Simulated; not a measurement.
# By hand: formation energy of the neutral O_i in TiN (rock salt, Fm-3m)

Subject: the formation energy of the neutral O_i in TiN (rock salt, Fm-3m). Reaction: 27 TiN (rock salt) + 1/2 O2 (gas) → cell A.

A: a supercell of 54 sites of TiN (rock salt, Fm-3m) with O off the lattice sites (4 Ti at 1.91 Å and 4 N at 2.14 Å); partly filled levels (a metallic host or states in the gap) with PBE; an odd number of electrons; spin state with PBE: no moments.

Setting: static, neutral cells (PAW) whose structures rest at the PBE level. The program runs with its default PAW set. Other levels take these structures. The lattices are those relaxed with PBE, so at other levels the solids can be strained, which adds to the spread. Larger cells are relaxed from a start prepared with the learned potential CHGNet, on a coarser mesh till forces fall under 0.03 eV/Å, which some starts already meet. A dispersion term (D3(BJ), or D4 for r2SCAN) was computed beside these levels and is taken off wherever the name lacks it. Mesh and cell size may move defect energies by 0.1 eV or more. The value holds for the reservoirs listed; other chemical potentials shift it. Cell A has symmetry F-43m and got no random move, so less symmetric positions, which may lie lower, weren't tried.

Total energies of the cells in eV, at zero smearing width. They compare only within one column; the weights balance every element.

```csv
cell,atoms,weight,PBE,PBE+D3(BJ)
A: TiN:O_i,55,+1,-78514.83308,-78540.37245
TiN (rock salt),54,−1,-77952.05925,-77977.24197
O2 (gas),2,−1/2,-1129.93688,-1129.94420
```

PBE: (-78514.83308) − (-77952.05925) − 1/2 × (-1129.93688) = 2.195 eV.

PBE+D3(BJ): (-78540.37245) − (-77977.24197) − 1/2 × (-1129.94420) = 1.842 eV.
